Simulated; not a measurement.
The parent structure is GaSe in the beta-GaS type structure (space group P6_3/mmc, No. 194; a = 3.705 Å, c = 15.508 Å; layered, stacked along the Cartesian z axis).

Now apply this change: a free-standing slab of 1 layer (4 atoms, 4 a layer) is cut normal to the stacking axis, with 15 Å of vacuum and the in-plane cell relaxed.

Levels (PAW): PBEsol-D3(BJ) (420 eV, no spin-orbit coupling); r2SCAN (500 eV, no SOC); HSE06 (420 eV, spin-orbit coupling left out).

At the geometry relaxed with PBEsol-D3(BJ), these levels gave the following band gaps, in shuffled order: (a) 2.80 eV, (b) 3.18 eV, (c) 2.32 eV.

Match each gap to its level.

(a) r2SCAN; (b) HSE06; (c) PBEsol-D3(BJ).

Single points use the geometry relaxed with PBEsol-D3(BJ). HSE06 was sampled on its mesh, a few special points and the semilocal edge points, so its gap is an upper bound. Whether these cells are dynamically stable was not tested.
